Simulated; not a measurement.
**A computed series for Li3N: response to strain**

The parent structure is Li3N (space group P6/mmm, No. 191).

```xyz
4
Lattice="3.6344 0.0000 0.0000 -1.8172 3.1474 0.0000 0.0000 0.0000 3.8645" Properties=species:S:1:pos:R:3 pbc="T T T"
Li     0.0000     0.0000     1.9323
Li     0.0000     2.0983     0.0000
Li     1.8172     1.0491     0.0000
N      0.0000     0.0000     0.0000
```

Cartesian axes are those of the cell as printed.

Strains are applied to the cell and any free atomic positions relax; under biaxial strain the out-of-plane vector relaxes too.

Levels (PAW): PBE (420 eV, spin-orbit coupling left out); r2SCAN (500 eV, no spin-orbit coupling).

The base cell above is that of PBE; each level relaxes its own structures.

Notes on the quantities. pressure: mean of the normal stresses, compression positive.

| case | pressure, PBE | pressure, r2SCAN |
|---|---|---|
| biaxial strain −4.04 %, plane normal [001], relaxed out of plane | 50.9 kbar | 54.4 kbar |
| biaxial strain −3.37 %, plane normal [001], relaxed out of plane | 41.0 kbar | 43.8 kbar |
| biaxial strain −0.83 %, plane normal [001], relaxed out of plane | 8.8 kbar | 9.4 kbar |
| biaxial strain −0.43 %, plane normal [001], relaxed out of plane | 4.4 kbar | 4.8 kbar |
| biaxial strain +1.58 %, plane normal [001], relaxed out of plane | -14.8 kbar | -15.8 kbar |
| biaxial strain +2.33 %, plane normal [001], relaxed out of plane | -21.0 kbar | -22.4 kbar |
| biaxial strain +3.03 %, plane normal [001], relaxed out of plane | -26.3 kbar | -28.1 kbar |
| isotropic strain −2.23 % | 40.9 kbar | 43.2 kbar |
| isotropic strain −1.46 % | 25.5 kbar | 27.0 kbar |
| isotropic strain −0.74 % | 12.4 kbar | 13.1 kbar |
| uniaxial strain ε_zz = −4.05 % | 25.1 kbar | 26.4 kbar |
| tensor shear ε_xy = −2.32 % | 1.8 kbar | 1.9 kbar |

The two levels differ by at most about 3.5 kbar. They put the cases in the same order.

Whether these cells are dynamically stable was not tested.
